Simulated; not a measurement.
Defect: interstitial Al in tetragonal SrTiO3, charge state +3. The step: a concerted move, in which Al travels most; the atom moves 1.09 Å along (-0.16, 0.10, -0.03) of the unit cell; the moving atom starts with neighbours O at 1.71, O at 1.87, 2 O at 1.89, O at 1.90 Å and ends with O at 1.72, 2 O at 1.77, O at 1.82 Å. A PBE band (plane-wave PAW, one k-point at (0.250, 0.250, 0.250), 80 host sites, 121 SCF runs with any check of the saddle's order, static, no finite-size correction) gives a forward barrier of 1.03 eV. The saddle point's order was not checked. The charge state is imposed; whether it is stable for some Fermi level was not computed. Sites that were not tried may lie lower.

Single points at the band's start and saddle point can refine it. Rough cost of one point, in units of the band's mean SCF on the same machine:

```tsv
Level	Cost of one point
PBE, a 2×2×2 k-point mesh shifted by half a step	about 5
r2SCAN at 500 eV, one k-point at (0.250, 0.250, 0.250)	about 3
```

Task: Which of these move the barrier by more than 0.1 eV, and how far does each move it?

Result: Not one does. PBE, a 2×2×2 k-point mesh shifted by half a step: +0.01 eV; r2SCAN at 500 eV, one k-point at (0.250, 0.250, 0.250): -0.03 eV. Each functional is compared with PBE at the same k-points.

The program is an electronic-structure code.
